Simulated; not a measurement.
Base system: LiF in the rock salt structure (space group Fm-3m, No. 225).

```
LiF
1.0
    0.00000     2.03393     2.03393
    2.03393     0.00000     2.03393
    2.03393     2.03393     0.00000
F Li
1 1
Cartesian
  0.00000   0.00000   0.00000
  2.03393   2.03393   2.03393
```

Cartesian axes are those of the cell as printed.

Method: Kohn–Sham DFT with the PBE functional, run with PAW and 420 eV plane waves, scalar-relativistic without spin-orbit coupling.

Before the change:

```
Quantity               Result
-------------  --------------
Electron mass  0.86 mₑ (at Γ)
Band gap              8.83 eV
```

The change: uniaxial stress, 0.5 GPa compression along x, with the cell and atoms free to relax against it.

Q: Estimate the effect on the electron mass.

A: The electron mass becomes 0.87 mₑ (at Γ) (base: 0.86 mₑ (at Γ)).

Q: Predict the new strain response.

A: The strain response (xx, yy, zz) amounts to (−0.58, +0.18, +0.18) %.

Q: Estimate the effect on the band gap.

A: The band gap increases by 0.01 eV, from 8.83 eV to 8.84 eV.

Effective masses come from finite differences of ±0.01 Å⁻¹. Beyond what the load breaks, stability against distortions was not tested.
